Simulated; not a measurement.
Cubic perovskite RbCaF₃ (cubic form, which distorts at low temperature) was calculated with PBE-D4 (plane waves, PAW).

Run with plane-wave cutoff 520 eV, 8×8×8 k mesh, Fermi–Dirac smearing 0.01 eV, scalar-relativistic PAW data made under PBE.

Cell (relaxed at this level):

```
CaRbF3
1.0
    4.49341     0.00000     0.00000
    0.00000     4.49341     0.00000
    0.00000     0.00000     4.49341
Rb Ca F
1 1 3
Direct
  0.00000   0.00000   0.00000
  0.50000   0.50000   0.50000
  0.50000   0.00000   0.50000
  0.00000   0.50000   0.50000
  0.50000   0.50000   0.00000
```

Problem. Give the computed band gap and smallest direct gap on the k points sampled.

Solution. 
- band gap: 6.48 eV
- smallest direct gap on the k points sampled: 6.63 eV

Note: the relaxation could not lower the start's symmetry, so the cell can be a saddle point above a distorted one.

Spin–orbit coupling is not included.

The computed numbers hold no vibrational or temperature effects.

The result took roughly 70 core-seconds.
